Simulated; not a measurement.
Substrate model: C(111) 1x1 surface, 12 top atoms, 3 bilayers, bottom bilayer H-capped and fixed, every top atom capped by H; cell 7.5 x 8.7 Å; two neighbouring H replaced by NH2; about 5 Å thick over the host's atoms, 36 atoms held. Level of theory: PBE-D3(BJ) (plane waves to 420 eV, PAW). k mesh 2 x 1 x 1. The slab states were run without spin polarisation. Slab thickness, cell and mesh are as stated and are not converged limits. No zero-point or entropy terms are included. Each state was relaxed from one prepared geometry.

End state of this step: the surface fragment of SiH4 exchanges a second ligand with a neighbouring N-H group. Atoms near the product:

```
atom    x (Å)   y (Å)   z (Å)
------  -----  ------  ------
H(30)   1.244  -2.170   7.809
C(31)   2.520  -0.010   6.706
H(45)   2.525  -0.015   7.808
H(46)   3.824   2.149   7.817
H(61)   3.809  -2.120   7.804
H(76)   5.031  -0.007   7.811
H(96)   3.021  -3.484   8.600
N(97)   1.244   2.107   8.232
H(98)   3.258  -0.299  10.074
H(99)   0.629   1.391   8.599
Si(a0)  1.921   3.247   9.308
H(a2)   0.897   3.812  10.257
H(a3)   3.377  -0.840  10.582
H(a4)   2.989   2.650  10.189
```

Task: What energy does it take to move H2 into the gas, one a cell, with the surface relaxed behind it, and what are its closest contacts before it leaves?

Result: 0.07 eV. Its closest contacts to the rest of the cell: H(98)...H(45) 2.40 Å, H(98)...H(76) 2.89 Å, H(98)...H(61) 2.96 Å.
